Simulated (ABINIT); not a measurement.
ABINIT run on BaCd2P2 (P-3m1, 5 atoms in the cell): self-consistent single point.

Method: LDA (PW92), PAW (JTH v2.0 LDA PAW) (plane waves; ABINIT 10.0.3).

The change in words: lattice scaled by 0.98. Reference geometry:
```xyz
5
Lattice="4.3950 0.0000 0.0000 -2.1975 3.8062 0.0000 0.0000 0.0000 7.5425" Properties=species:S:1:pos:R:3 pbc="T T T"
Ba     0.0000     0.0000     0.0000
Cd     2.1975     1.2687     2.7884
Cd     0.0000     2.5375     4.7541
P      2.1975     1.2687     5.5179
P      0.0000     2.5375     2.0246
```

Reference input (self-consistent single point, DFT, LDA (PW92), plane waves, PAW (JTH v2.0 LDA PAW)): pseudos = [Ba.LDA_PW-JTH.xml, Cd.LDA_PW-JTH.xml, P.LDA_PW-JTH.xml]; ecut = 21 Ha; pawecutdg = 42 Ha; pawxcdev = 0; occopt = 3; tsmear = 0.00036749 Ha; ngkpt = 5 5 3; nshiftk = 1; shiftk = 0 0 0; potentials = JTH v2.0 LDA PAW; nband = 29; kptopt = 1. This run's input differs from it in these lines:

```diff
@@ -3,6 +3,6 @@
 pseudos "Ba.LDA_PW-JTH.xml, Cd.LDA_PW-JTH.xml, P.LDA_PW-JTH.xml"
-acell 8.3054347499 8.3054347499 14.2532763025
+acell 8.1393264783 8.1393264783 13.9682111166
 rprim
-         1.0000000000   -0.0000000461    0.0000000000
-        -0.4999999601    0.8660254268    0.0000000000
+         1.0000000000   -0.0000000045    0.0000000000
+        -0.4999999961    0.8660254061    0.0000000000
          0.0000000000    0.0000000000    1.0000000000
```

Output (repeated stretches shortened):

```
--- !BeginCycle
solver: {iscf: 17, nstep: 100, nline: 4, wfoptalg: 10, }
tolerances: {toldfe: 1.00E-09, }
...

     iter   Etot(hartree)      deltaE(h)  residm     nres2
 ETOT  1  -134.69383866236    -1.347E+02 8.690E-02 1.006E+01
 ETOT  2  -134.87915972738    -1.853E-01 2.212E-02 1.850E+00
 ETOT  3  -134.86949295843     9.667E-03 4.655E-03 2.335E-01
 ETOT  4  -134.86883309515     6.599E-04 2.907E-03 3.365E-02
 ETOT  5  -134.86900889330    -1.758E-04 1.259E-03 7.171E-03
   [... 14 lines left out ...]
 ETOT 20  -134.86919777832    -2.465E-09 6.214E-05 2.019E-08
 ETOT 21  -134.86919777957    -1.249E-09 3.923E-05 4.941E-09
 ETOT 22  -134.86919778022    -6.521E-10 4.759E-05 1.307E-08
 ETOT 23  -134.86919778057    -3.481E-10 2.971E-05 9.057E-09
 At SCF step   23, etot is converged :
  for the second time, diff in etot=  3.481E-10 < toldfe=  1.000E-09

 Cartesian components of stress tensor (hartree/bohr^3)
  sigma(1 1)= -3.37872742E-05  sigma(3 2)=  0.00000000E+00
  sigma(2 2)= -3.37872753E-05  sigma(3 1)=  0.00000000E+00
  sigma(3 3)= -3.61451856E-05  sigma(2 1)= -2.54157049E-14

 ----iterations are completed or convergence reached----

 reduced coordinates (array xred) for    5 atoms
       0.000000000000      0.000000000000      0.000000000000
       0.666666666667      0.333333333333      0.369690000000
       0.333333333333      0.666666666667      0.630310000000
       0.666666666667      0.333333333333      0.731570000000
       0.333333333333      0.666666666667      0.268430000000
 cartesian forces (eV/Angstrom) at end:
   [... lines left out ...]
 Fermi (or HOMO) energy (hartree) =   0.22019   Average Vxc (hartree)=  -0.37237
   [... lines left out ...]
'-kT*entropy'       :  6.89909999060931E-16
total_energy        : -1.34869251205164E+02
total_energy_eV     : -3.66997896545448E+03
...

-Cartesian components of stress tensor (GPa)         [Pressure=  1.0172E+00 GPa]
- sigma(1 1)= -9.94055758E-01  sigma(3 2)=  0.00000000E+00
- sigma(2 2)= -9.94055792E-01  sigma(3 1)=  0.00000000E+00
- sigma(3 3)= -1.06342790E+00  sigma(2 1)= -7.47755730E-10

 Calculation completed.
```

The run converged in 23 iterations. Against the reference run the free energy falls by 8.8 meV/atom, the pressure goes from -2.74 to 1.02 GPa, the largest force goes from 0.014 to 0.161 eV/Å and the gap on the mesh goes from 0.562 to 0.669 eV.

The starting cell comes from a database of computed structures (which also holds hypothetical and non-ambient phases and stackings), without a prior relaxation at this level. Its lattice was rescaled by a random factor within 2.5 % of one. For this run, on top of that: lattice scaled by 0.98.

Cost on one core of a shared machine: roughly 4 min.
